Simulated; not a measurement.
Amorphous Ge₂₄N₃₂, 56 atoms at 4.95 g/cm³, one PBE-relaxed geometry, zone centre. Methods: PBE, scalar-relativistic without spin-orbit coupling; r2SCAN, scalar-relativistic without spin-orbit coupling; HSE06, scalar-relativistic without spin-orbit coupling; PBE0, scalar-relativistic without spin-orbit coupling. Plane waves to 420 eV (r2SCAN 500 eV); exact exchange is cut at the cell's faces. The higher rungs were started with moments on some atoms, which died out.

It comes from a melt-quench run on a machine-learned potential (CHGNet), relaxed afterwards by DFT. N atoms were pushed apart under 1.9 Å during the dynamics, to hinder bonds among them. The hot cell started wider than the set density and was brought back towards it in steps. It is the lowest in DFT energy of 2 quenches. It is a model cell: composition and starting density were chosen by hand, and all elements were melted together. No dispersion term was used. Its density started from a set value of 4.56 and ended at 4.95 g/cm³. Cooling (nominally 69 K/ps over its main leg) ran many orders faster than in experiment, which tends to leave more defects and strain. Values belong to this one cell and scatter from quench to quench. The volume was free in the relaxation, at fixed shape. Stress components on the final sampling reach 5.0 GPa. On a 2×2×2 Γ-centred mesh force components of up to 0.25 eV/Å stay, since the relaxation ran on the zone centre alone.

The relaxation ran on the zone centre alone. At PBE the gap is 0.45 eV on a 2×2×2 Γ-centred mesh, and the spacing at the zone centre alone 0.70 eV.

Problem. What zone-centre spacing does r2SCAN give, roughly?

Solution. 0.90 eV (+0.20 eV against PBE).

Problem. What zone-centre spacing does HSE06 give, roughly?

Solution. 1.51 eV (+0.81 eV against PBE).

Problem. What zone-centre spacing does PBE0 give, roughly?

Solution. 2.23 eV (+1.53 eV against PBE).

The highest filled and the lowest empty state spread over these numbers of atoms (participation numbers): PBE: 8.8 and 39.8; r2SCAN: 7.8 and 39.1; HSE06: 6.3 and 38.0; PBE0: 6.3 and 38.0.
